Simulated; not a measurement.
The parent structure is SiSe₂ (space group Ibam, No. 72; a = 6.301 Å, b = 9.302 Å, c = 5.856 Å; made of chains).

All numbers come from PBEsol (PAW, spin-orbit coupling left out).

One change was made to it. Results:

The band gap becomes zero (base: 1.65 eV); the density increases by 1.50 g/cm³ to 5.10 g/cm³.

Task: Which of these changes matches the shifts?
A. Si → Mn
B. Si → Ru
C. Se → Br

Result: A, Si → Mn. For comparison, the density in the other runs: Si → Ru gives 6.15 g/cm³; Se → Br gives 3.57 g/cm³.

Other magnetic orders, which the real material may have, were not ruled out. No phonon test of stability was made. As relaxed here, MnSe2, RuSe2 and SiBr2 are hypothetical phases, not in the database extracts checked. Spin-polarised in the final run: MnSe2; the other runs are not. No dispersion term is included in the PBEsol runs. RuSe2 has a high density of states at the Fermi level and may be magnetic at this level.
